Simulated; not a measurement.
Related cells compared by their band gap.

Cell A: TiO2 (rutile, P4₂/mnm), 6 atoms in the cell; spin state with PBE: run without spin, k-point mesh 12×8×8 on the run's own vectors.
```xyz
6
Lattice="0.0000 0.0000 2.9637 4.6436 0.0000 0.0000 0.0000 4.6436 0.0000" Properties=species:S:1:pos:R:3 pbc="T T T"
Ti     2.3218     2.3218     0.0000
Ti     0.0000     0.0000     1.4818
O      3.2267     3.2267     1.4818
O      1.4168     1.4168     1.4818
O      3.7386     0.9049     0.0000
O      0.9049     3.7386     0.0000
```

Cell B: TiO2 (anatase, I4₁/amd), 6 atoms in the cell; spin state with PBE: run without spin, k-point mesh 10×10×10 on the run's own vectors.
```cif
data_O8Ti4
_chemical_formula_sum 'Ti4 O8'
_space_group_name_H-M_alt 'I41/amd :1'
_space_group_IT_number 141
_space_group_name_Hall 'I 4bw 2bw -1bw'
_cell_length_a 3.79850
_cell_length_b 3.79850
_cell_length_c 9.70315
_cell_angle_alpha 90.000
_cell_angle_beta 90.000
_cell_angle_gamma 90.000
loop_
_atom_site_label
_atom_site_type_symbol
_atom_site_symmetry_multiplicity
_atom_site_Wyckoff_symbol
_atom_site_fract_x
_atom_site_fract_y
_atom_site_fract_z
_atom_site_occupancy
Ti1 Ti 4 a 0.00000 0.00000 0.00000 1
O1 O 8 e 0.00000 0.00000 0.20641 1
```
(The calculation used a cell of 6 atoms; values per cell refer to that cell.)

Cell C: TiO2 (Pbca), 24 atoms in the cell; spin state with PBE: run without spin, k-point mesh 7×6×4 on the run's own vectors.
Space group Pbca (No. 61); a = 5.1712 Å, b = 9.2582 Å, c = 5.5048 Å, α = 90.00°, β = 90.00°, γ = 90.00°

| atom | site | symmetry | x | y | z |
|---|---|---|---|---|---|
| Ti | 8c | 1 | 0.3622 | 0.1290 | 0.4083 |
| O | 8c | 1 | 0.0360 | 0.2297 | 0.3919 |
| O | 8c | 1 | 0.1830 | 0.0101 | 0.1483 |

Computed with an electronic-structure code (plane waves, PAW), its PAW set soft_1, cutoff 420 eV, 500 eV for r2SCAN. The structures are at rest with PBE; other levels are single points on them. Neutral cells; Fermi-Dirac smearing of at most 0.05 eV in the solids, energies taken to zero width. The lattices are those relaxed with PBE, so at other levels the solids can be strained, which adds to the spread. Larger cells are relaxed from a start prepared with the learned potential CHGNet, on a coarser mesh till forces fall under 0.03 eV/Å, which some starts already meet. Cells are local rest points, mostly with their start's symmetry. A dispersion term ran beside these levels; it doesn't touch the electrons. Gaps are highest filled to lowest empty Kohn-Sham level on the run's k-point mesh, states of defects and surfaces included; edges off the mesh make the true gap smaller, and under 0.08 eV counts as none; a gap is called direct where the least direct separation is within 0.02 eV of it.

### Question
Give the band gap (eV) at the level PBE, cell by cell.

### Answer
```json
[
 {"system": "A", "PBE": "1.86 (direct)"},
 {"system": "B", "PBE": "2.14 (indirect)"},
 {"system": "C", "PBE": "2.40"}
]
```

With PBE the value is lowest for A and highest for C.

### Question
How do the other levels compare?

### Answer
```csv
cell,r2SCAN
A,2.19 (direct)
B,2.52 (indirect)
C,2.76
```

With r2SCAN the value is lowest for A and highest for C.

The program is a first-principles code.
